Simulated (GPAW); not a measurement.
```
CELL_PARAMETERS angstrom
      1.76000    -3.04841     0.00000
      1.76000     3.04841     0.00000
      0.00000     0.00000    13.96000
ATOMIC_POSITIONS crystal
  Te 0.33972 0.64366 0.87762
  Te 0.68308 0.35618 0.38375
  Te 0.67248 0.33391 0.12378
  Te 0.31317 0.64053 0.62159
  Mo 0.32263 0.64889 0.24832
  Mo 0.66891 0.37685 0.74493
```

Level of theory: PBEsol, GPAW PAW datasets PBEsol (made by gpaw-setup) (plane waves; GPAW).

The set-up and first iterations of a GPAW log for MoTe2 (P1, 6 atoms in the cell):

```
Input parameters:
  convergence: {bands: -4,
                density: 1e-05,
                energy: 1e-05}
  kpts: [5 5 1]
  maxiter: 120
  mode: {ecut: 600,
         name: pw}
  nbands: -6
  occupations: {name: fermi-dirac,
                width: 0.01}
  symmetry: {symmorphic: False,
             tolerance: 0.0005}
  xc: PBEsol

species:
  Te:
    name: Tellurium
    Z: 52.0
    valence: 6
    core: 46
    charge: 0.0
    file: Te.PBEsol.gz

    # Using partial waves for Te as LCAO basis

  Mo:
    name: Molybdenum
    Z: 42.0
    valence: 14
    core: 28
    charge: 0.0
    file: Mo.PBEsol.gz

    # Using partial waves for Mo as LCAO basis

Reference energy: -958997.056781  # eV

Spin-paired calculation

Convergence criteria:
 Maximum [total energy] change in last 3 cyles: 1e-05 eV / valence electron
 Maximum integral of absolute [dens]ity change: 1e-05 electrons / valence electron
   [... lines left out ...]
  Linear mixing parameter: 0.05
  old densities: 5
  Damping of long wavelength oscillations: 50

Hamiltonian:
  XC and Coulomb potentials evaluated on a 40*40*160 grid
  External potential:
    NoExternalPotential

XC parameters: PBEsol with 2 nearest neighbor stencil

Number of atoms: 6
Number of atomic orbitals: 42
Number of bands in calculation: 32
Number of valence electrons: 52
Bands to converge: 28

Density initialized from atomic densities
  32 bands from LCAO basis set

Atomic positions and initial magnetic moments

Positions:
   0 Te     1.730751    0.926506   12.251631    ( 0.0000,  0.0000,  0.0000)
   1 Te     1.829106   -0.996534    5.357164    ( 0.0000,  0.0000,  0.0000)
   2 Te     1.771243   -1.032124    1.727983    ( 0.0000,  0.0000,  0.0000)
   3 Te     1.678494    0.997927    8.677424    ( 0.0000,  0.0000,  0.0000)
   4 Mo     1.709875    0.994556    3.466575    ( 0.0000,  0.0000,  0.0000)
   5 Mo     1.840532   -0.890334   10.399237    ( 0.0000,  0.0000,  0.0000)

Unit cell:
           periodic     x           y           z      points  spacing
  1. axis:    yes    1.760000   -3.048409    0.000000    20     0.1524
  2. axis:    yes    1.760000    3.048409    0.000000    20     0.1524
  3. axis:    yes    0.000000    0.000000   13.960000    80     0.1745

  Lengths:   3.520000   3.520000  13.960000
  Angles:   90.000000  90.000000 119.999993

Effective grid spacing dv^(1/3) = 0.1673
     iter     time        total  log10-change:
                         energy   eigst   dens
iter:   1 --:--:--   -41.155607   +0.45
iter:   2 --:--:--   -40.927415   -0.54  -1.19
iter:   3 --:--:--   -40.373184   -1.27  -1.20
iter:   4 --:--:--   -39.901843   -1.19  -1.27
iter:   5 --:--:--   -39.927224   -1.55  -1.48
```

How does the run end?

The run converged in 26 iterations. Its thresholds were met; that alone does not show that basis and mesh suffice. It ends on: free energy E − TS (from the program's reference atoms) -39.8121 eV; top of the valence band (on the code's own zero) 8.01 eV; gap on the k-point mesh 0.61 eV; pressure -0.28 GPa; largest force (vector length) 3.263 eV/Å. The log goes on:

```
   [... 2 lines left out ...]
iter:   8 --:--:--   -39.815726   -2.49  -2.35
iter:   9 --:--:--   -39.815118   -3.27  -2.44
iter:  10 --:--:--   -39.812745   -3.64  -2.64
   [... lines left out ...]
iter:  12 --:--:--   -39.812495c  -4.64  -2.85
iter:  13 --:--:--   -39.812296c  -4.43  -2.91
iter:  14 --:--:--   -39.812200c  -4.90  -3.09
iter:  15 --:--:--   -39.812185c  -5.09  -3.35
iter:  16 --:--:--   -39.812176c  -5.47  -3.47
iter:  17 --:--:--   -39.812145c  -5.54  -3.54
iter:  18 --:--:--   -39.812139c  -5.91  -3.69
iter:  19 --:--:--   -39.812137c  -6.26  -3.78
iter:  20 --:--:--   -39.812138c  -5.92  -3.86
iter:  21 --:--:--   -39.812135c  -6.76  -4.10
iter:  22 --:--:--   -39.812135c  -7.70c -4.48
iter:  23 --:--:--   -39.812135c  -7.57c -4.55
iter:  24 --:--:--   -39.812135c  -7.98c -4.69
iter:  25 --:--:--   -39.812135c  -8.37c -4.77
iter:  26 --:--:--   -39.812135c  -8.56c -5.07c
Converged after 26 iterations.

Dipole moment: (-0.044935, -0.077183, 0.118855) |e|*Ang

Energy contributions relative to reference atoms: (reference = -958997.056781)

Kinetic:        +14.152169
Potential:      -20.721260
External:        +0.000000
XC:             -32.972028
Entropy (-ST):   -0.000000
Local:           -0.271015
SIC:             +0.000000
--------------------------
Free energy:    -39.812135
Extrapolated:   -39.812135

Showing only first 2 kpts
 Kpt  Band  Eigenvalues  Occupancy
  0    24      7.84663    2.00000
  0    25      8.01393    2.00000
  0    26     10.24082    0.00000
  0    27     10.63187    0.00000

  1    24      7.50702    2.00000
  1    25      7.62838    2.00000
  1    26      9.46723    0.00000
  1    27      9.60500    0.00000

Fermi level: 8.22003

Gap: 0.609 eV
Transition (v -> c):
  (s=0, k=0, n=25, [0.00, 0.00, 0.00]) -> (s=0, k=3, n=26, [0.20, -0.40, 0.00])
Direct/indirect transitions are different
Direct gap: 1.128 eV
   [... lines left out ...]
Energy (eV): -39.812135

Forces in eV/Ang:
  0 Te    0.57505    1.35901   -0.18876
  1 Te   -0.62138   -0.18704   -0.95199
  2 Te   -0.49832   -0.05000   -0.50924
  3 Te    1.10440    1.08214   -1.12262
  4 Mo    1.11591    0.25161    1.43062
  5 Mo   -1.67593   -2.45641    1.34321

Stress tensor:
     0.015174     0.010868     0.006979
     0.010868    -0.002583    -0.002392
     0.006979    -0.002392    -0.007355
Stress (GPa, Voigt): [ 2.4312 -0.4138 -1.1784 -0.3833  1.1181  1.7412]
```

For comparison: a first run (DFT PBE, plane waves, GPAW PAW datasets PBE (gpaw-data 1.0.1)) was changed to give this one (xc: PBE → PBEsol; potentials: GPAW PAW datasets PBEsol (made by gpaw-setup)), and from it to this one the pressure goes from 3.78 to -0.28 GPa, the largest force goes from 3.333 to 3.263 eV/Å and the gap on the mesh goes from 0.632 to 0.609 eV.

The starting cell has typed, rounded lattice constants, without a prior relaxation at this level. Its atoms were displaced at random from the sites of space group no. 194. Spin-orbit coupling is off. Forces in this geometry exceed 1 eV/Å.

The run was DFT PBEsol, plane waves, GPAW PAW datasets PBEsol (made by gpaw-setup). Main settings of its input:

- mode = pw
- ecut = 600 eV
- xc = PBEsol
- kpts = 5 5 1
- mesh shift (steps) = 0 0 0
- occupations.name = fermi-dirac
- occupations.width = 0.01 eV
- nbands = -6
- convergence.density = 1e-05 e/electron
- convergence.energy = 1e-05 eV/electron
- convergence.bands = -4
- symmetry.symmorphic = false
